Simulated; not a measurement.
Consider interstitial H in hcp Ru, neutral cell. The step: H moves alone to another site; the atom moves 2.14 Å along (0.00, 0.00, 0.50) of the unit cell; the moving atom starts with neighbours 6 Ru at 1.94 Å and ends with 6 Ru at 1.94 Å. DFT values are from the program (plane-wave PAW, 420 eV unless said) in a cell of 36 host sites, spin-restricted, static, with no finite-size correction. Sites that were not tried may lie lower. For the PBE band: the saddle point's order was not checked, and it lies on a symmetry element of the cell, where a band can be held.

```
Level                                                                                   Forward barrier (eV)  Cost of the band or of the saddle's single point
--------------------------------------------------------------------------------------  --------------------  ------------------------------------------------
CHGNet universal potential (has no charge state), its own band                                          0.08                                                 -
PBE, a 3×3×3 k-point mesh shifted by half a step along c, band relaxed                                  0.53                     around 2.2 core-hours (rough)
PBE, a 4×4×4 k-point mesh shifted by half a step along c, same geometries                               0.55                    around 11 core-minutes (rough)
r2SCAN at 500 eV, a 3×3×3 k-point mesh shifted by half a step along c, same geometries            (withheld)                    around 11 core-minutes (rough)
```

Q: Some entries are withheld; supply them.

A: 
- r2SCAN at 500 eV, a 3×3×3 k-point mesh shifted by half a step along c, same geometries, Forward barrier (eV): 0.49

The program is a code for electronic structure.
